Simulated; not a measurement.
A computed series for SrTiO3: response to strain

Base system: SrTiO₃ in the cubic perovskite structure (space group Pm-3m, No. 221; a = 3.936 Å). Axes: x, y, z lie along the cube axes.

Strains are applied to the cell and any free atomic positions relax; under biaxial strain the out-of-plane vector relaxes too.

Level of theory: PBE (plane waves to 420 eV, PAW, spin-orbit coupling left out).

Notes on the quantities. in-plane stress: mean in-plane stress (compression positive).

```csv
case,band gap,ratio −ε⊥/ε∥,in-plane stress
base,1.84 eV,–,–
"biaxial strain −3.00 %, plane normal [001], relaxed out of plane",[?],[?],[?]
"biaxial strain −1.80 %, plane normal [001], relaxed out of plane",1.83 eV,0.67,+7.0 GPa
"biaxial strain −1.20 %, plane normal [001], relaxed out of plane",1.83 eV,0.66,+4.5 GPa
```

### Question
Some entries are withheld; estimate them.

### Answer

- biaxial strain −3.00 %, plane normal [001], relaxed out of plane, band gap: 1.81 eV
- biaxial strain −3.00 %, plane normal [001], relaxed out of plane, ratio −ε⊥/ε∥: 0.69
- biaxial strain −3.00 %, plane normal [001], relaxed out of plane, in-plane stress: +12.4 GPa

Stability against distortions was not tested. The final runs are not spin-polarised. Many cubic perovskites are stable only at high temperature; tilts and polar distortions were not tested.

The program is an electronic-structure code.
